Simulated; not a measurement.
Li on the 1x1 (0001) surface of corundum (cut with top plane Al), one in a 1x1 cell, energies for each (20.0 Å²). Energies are against an atom of bcc Li, without zero-point or thermal terms; each row is named by its start (#2, #3: further inequivalent places of a kind).

Host crystal: corundum, with a band gap (PBE, scalar-relativistic without spin-orbit coupling).

Computed with PBE (plane waves to 420 eV, PAW).

Set-up: 21 atoms, 6.7 Å thick at the start under the adsorbate (thin: gaps and levels are the slab's own); mesh 6x6x1; 0.01 eV smearing; dipole correction on; 9 atoms held, the rest relaxed; each run with such symmetry as its start has; spin-polarised, no spin-orbit, no U, no dispersion correction.

A negative adsorption energy means that the adsorbate is more stable on the surface than in its reference. Starts that drift may end in the same place. Heights count from the host atoms within 0.3 Å of the top one. Moments of ungapped slabs depend on the mesh.

| starting site | E_ads (eV) | height (Å) | nearest host atom (Å) | bonded to | change of the vacuum step (eV) | lateral drift (Å) | moment (μB) |
|---|---|---|---|---|---|---|---|
| top Al (the adsorbate is not bonded to the surface) | 1.15 | 4.25 | Al 4.17 | none within bonding distance | -0.41 | 0.0 | 0.1 |
| top O | -0.47 | 0.74 | O 1.97 | 4 Al + 3 O | 0.44 | 1.5 | 0.1 |
| over Al at depth 1.0 Å | -0.01 | 0.93 | O 2.11 | Al + 3 O | 0.36 | 0.0 | 0.1 |
| over Al at depth 1.2 Å | -0.47 | 0.74 | O 1.97 | 4 Al + 3 O | 0.44 | 0.0 | 0.1 |
| hollow Al-O-O-O over O at depth 2.3 Å | -0.47 | 0.74 | O 1.97 | 4 Al + 3 O | 0.45 | 1.6 | 0.1 |
| hollow Al-O-O-O over O at depth 2.3 Å #2 | -0.47 | 0.74 | O 1.97 | 4 Al + 3 O | 0.44 | 1.7 | 0.1 |
| bridge O-O (span 2.6 Å) | -0.47 | 0.74 | O 1.97 | 4 Al + 3 O | 0.44 | 0.8 | 0.1 |
